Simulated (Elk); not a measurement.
## Input and output of a self-consistent single point for NiO (P1, 4 atoms in the cell) (Elk)

Computed with PBE, all-electron FP-LAPW, Elk's shipped species files, APW+lo basis with extra local orbitals (Elk).

The input file:

```
tasks
  0

xctype
  20

spinpol
  .true.

reducebf
  0.5

rgkmax
  7.5

gmaxvr
  14.0

nxlo
  2

lorbcnd
  .true.

lmaxi
  3

swidth
  0.00183747

maxscl
  100

scale
  9.674327346

avec
    0.8164965809    0.4082482905    0.4082482905
    0.4082482905    0.8164965809    0.4082482905
    0.4082482905    0.4082482905    0.8164965809

atoms
  2
  'Ni.in'
  2
  0.0017500000  -0.0186960000  0.0099580000    0.0 0.0 -0.5
  0.5121730000  0.5092430000  0.4767290000    0.0 0.0 0.5
  'O.in'
  2
  0.2327510000  0.2502620000  0.2680310000    0.0 0.0 0.0
  0.7533270000  0.7591910000  0.7452810000    0.0 0.0 0.0

ngridk
  5 5 5
```

The program printed (abridged):

```
│ Elk code version 10.2.4 │

All units are atomic (Hartree, Bohr, etc.)

│ Ground-state run starting from atomic densities │

Lattice vectors :
   7.899055201       3.949527601       3.949527601
   3.949527601       7.899055201       3.949527601
   3.949527601       3.949527601       7.899055201

Unit cell volume      :    246.4310631
Brillouin zone volume :    1.006570399

Muffin-tin inner radius fraction :   0.1000000000E-01

Nuclei treated as point charges

Species :    1 (Ni)
 parameters loaded from : Ni.in
 name : nickel
 nuclear charge    :   -28.00000000
 electronic charge :    28.00000000
 atomic mass :    106991.5230
 muffin-tin radius :    2.164751944
 number of radial points in muffin-tin :    497
 atomic positions (lattice), magnetic fields (Cartesian) :
   1 :   0.00000000  0.00000000  0.00000000    0.00000000  0.00000000 -0.50000000
   2 :   0.51042300  0.52793900  0.46677100    0.00000000  0.00000000  0.50000000

Species :    2 (O)
 parameters loaded from : O.in
 name : oxygen
 nuclear charge    :   -8.000000000
 electronic charge :    8.000000000
 atomic mass :    29165.12202
 muffin-tin radius :    1.623563958
 number of radial points in muffin-tin :    297
 atomic positions (lattice), magnetic fields (Cartesian) :
   1 :   0.23100100  0.26895800  0.25807300    0.00000000  0.00000000  0.00000000
   2 :   0.75157700  0.77788700  0.73532300    0.00000000  0.00000000  0.00000000

Total number of atoms per unit cell :    4

Spin treatment :
 spin-polarised
 global magnetic field (Cartesian) :    0.000000000       0.000000000       0.000000000
 collinear magnetisation in z-direction

Number of Bravais lattice symmetries :   12
Number of crystal symmetries         :    1
Crystal has no inversion symmetry
Complex Hermitian eigensolver will be used

k-point grid :      5     5     5
k-point offset :    0.000000000       0.000000000       0.000000000
   [... lines left out ...]
 potential will be trimmed for |G| > 2 gkmax
Constant for pseudocharge density :    8
Radial integration step length :    4

G-vector grid sizes :     45    45    45
Number of G-vectors :    11465

Maximum angular momentum used for
 APW functions                      :    8
 outer part of muffin-tin           :    6
 inner part of muffin-tin           :    3

Total nuclear charge    :   -72.00000000
Total core charge       :    28.00000000
Total valence charge    :    44.00000000
Total excess charge     :    0.000000000
Total electronic charge :    72.00000000

Effective Wigner radius, rₛ :   0.9348848348

Number of empty states         :   16
Total number of valence states :   76
Total number of core states    :   28

Conduction state local-orbitals added automatically
Total number of local-orbitals :  296

Exchange-correlation functional :     20     0     0
 Perdew-Burke-Ernzerhof, Phys. Rev. Lett. 77, 3865 (1996)
 gradient requirement :    1
 generalised gradient approximation (GGA)

Smearing type :    3
 Fermi-Dirac
Smearing width :   0.1837470000E-02
Effective electronic temperature (K) :    580.2271348

Mixing type :    3
 Broyden mixing, J. Phys. A: Math. Gen. 17, L317 (1984)

Kohn-Sham potential initialised from atomic data
│ Self-consistent loop started │
│ Loop number : 1 │
 total energy                :     -3201.54014483
 total moment                :   0.1039560636E-01
│ Loop number : 2 │
 total energy                :     -3201.68503090
 total moment                :   0.3876313433E-02
RMS change in Kohn-Sham potential (target) :    2.576934952     (  0.1000000000E-05)
Absolute change in total energy (target)   :   0.1448860747     (  0.1000000000E-03)
│ Loop number : 3 │
 total energy                :     -3191.85442501
 total moment                :    2.609838563
RMS change in Kohn-Sham potential (target) :    1.986798809     (  0.1000000000E-05)
Absolute change in total energy (target)   :    9.794384370     (  0.1000000000E-03)
│ Loop number : 4 │
 total energy                :     -3201.99953335
 total moment                :   -3.157793209
RMS change in Kohn-Sham potential (target) :    3.018514644     (  0.1000000000E-05)
Absolute change in total energy (target)   :    7.696512248     (  0.1000000000E-03)
│ Loop number : 5 │
   [... lines left out ...]
RMS change in Kohn-Sham potential (target) :   0.4452968017E-05 (  0.1000000000E-05)
Absolute change in total energy (target)   :   0.2183488987E-03 (  0.1000000000E-03)
│ Loop number : 24 │
 total energy                :     -3192.29790187
 total moment                :  -0.5974379797E-04
RMS change in Kohn-Sham potential (target) :   0.3416488428E-05 (  0.1000000000E-05)
Absolute change in total energy (target)   :   0.1862309850E-03 (  0.1000000000E-03)
│ Loop number : 25 │
 total energy                :     -3192.29785011
 total moment                :  -0.5974182385E-04
RMS change in Kohn-Sham potential (target) :   0.1407146998E-05 (  0.1000000000E-05)
Absolute change in total energy (target)   :   0.9832308115E-04 (  0.1000000000E-03)
│ Loop number : 26 │
 total energy                :     -3192.29787737
 total moment                :  -0.5974072534E-04
RMS change in Kohn-Sham potential (target) :   0.9104667364E-06 (  0.1000000000E-05)
Absolute change in total energy (target)   :   0.2680782927E-05 (  0.1000000000E-03)
Convergence targets achieved

│ Loop number : 27 │

Energies :
 Fermi                       :     0.279772761513
 sum of eigenvalues          :     -1821.80756209
 electron kinetic            :      3240.01113394
 core electron kinetic       :      2889.65131401
 Coulomb                     :     -6287.84611104
 Coulomb potential           :     -4874.45792582
 nuclear-nuclear             :     -452.073724148
 electron-nuclear            :     -6797.08684798
 Hartree                     :      961.314461079
 Madelung                    :     -3850.61714814
 xc potential                :     -187.225395870
 xc effective B-field        :    -0.135361906892
 external B-field            :      0.00000000000
 exchange                    :     -141.289555465
 correlation                 :     -3.17328858492
 electron entropic           :    -0.767432459361E-06
 total energy                :     -3192.29782192
 (external B-field energy excluded from total)

Density of states at Fermi energy :   0.2129280094E-01
 (states/Hartree/unit cell)

Estimated indirect band gap :   0.3013093515E-01
 from k-point     38 to k-point     33
Estimated direct band gap   :   0.3984557331E-01
 at k-point     33

Charges :
 core                        :    28.00000000
 valence                     :    44.00000000
 interstitial                :    4.443531949
 muffin-tins (core leakage)
  species :    1 (Ni)
   atom    1                 :    26.56929191     (  0.9806591078E-03)
   atom    2                 :    26.59104786     (  0.9811789687E-03)
  species :    2 (O)
   atom    1                 :    7.203728528     (  0.7741395613E-07)
   atom    2                 :    7.192399752     (  0.7733755836E-07)
 total in muffin-tins        :    67.55646805
 total calculated charge     :    72.00377841
 total charge                :    72.00000000
 error                       :   0.3778411675E-02

Moments :
 interstitial                :  -0.4095608749E-02
 muffin-tins
  species :    1 (Ni)
   atom    1                 :    1.361218678
   atom    2                 :   -1.356463843
  species :    2 (O)
   atom    1                 :   0.2148905717E-01
   atom    2                 :  -0.2220802365E-01
 total in muffin-tins        :   0.4035868940E-02
 total moment                :  -0.5973980896E-04

│ Self-consistent loop stopped │
```

The run converged in 27 iterations. The count includes the last loop, which Elk runs after its targets are met.

The starting cell has typed, rounded lattice constants, without a prior relaxation at this level. Its atoms were displaced at random from the sites of space group no. 225. The magnetic order is the one reached from the typed start; others were not searched systematically. Values depend on the basis (sphere radii, cutoffs, local orbitals), which need not be converged.

Cost on one core of a shared machine: roughly 8 min.
